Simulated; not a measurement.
Cost and result by functional for the adsorption energy of H on the 1x1 (10-10) surface of wurtzite ZnO (cut with top plane O + Zn), one in a 2x1 cell, started at the site 'hollow O', in the program (plane waves, PAW). Single points on the PBE structure, on one kind of machine; costs are rough ratios of the slab run's core time (references not counted) to the cheapest single point. r2SCAN's cost holds its higher cutoff (500 against 420 eV). Differences are taken against r2SCAN for comparison alone: no measured value is at hand, so the table doesn't rank accuracy. The points keep PBE's geometry, so the relaxation of a polaron and the settling of charge on one site are left out.

Set-up: 33 atoms, 9.4 Å thick at the start under the adsorbate (thin: gaps and levels are the slab's own); mesh 3x4x1; 0.01 eV smearing; dipole correction on; 16 atoms held, the rest relaxed; no symmetry held; spin-polarised, no spin-orbit, no U, no dispersion correction. The starting moment vanished: the electron that H brings is spread over a partly filled conduction band, not held on one site. The adsorption energies, and the sign of one near zero, therefore also depend on this coarse mesh, whose convergence wasn't tested. At the end it is bonded to O. In PBE it is, or lies within 0.03 eV of, the lowest of the starts that converged. These notes are the PBE run's. r2SCAN: The program's check for a lower electronic state was not made. Adsorption energies are against ½ H2(g). A negative adsorption energy means that the adsorbate is more stable on the surface than in its reference.

```
functional                     relative cost  adsorption energy (eV)  less r2SCAN (eV)
-----------------------------  -------------  ----------------------  ----------------
RPBE                                       1                    0.12             -0.08
r2SCAN                                     2                    0.20              0.00
PBE (the relaxed run's value)              –                   -0.01             -0.21
```

The values span 0.21 eV, while the single points' costs differ by a factor of roughly 2. Differences are of unrounded values.

The program is a first-principles code.
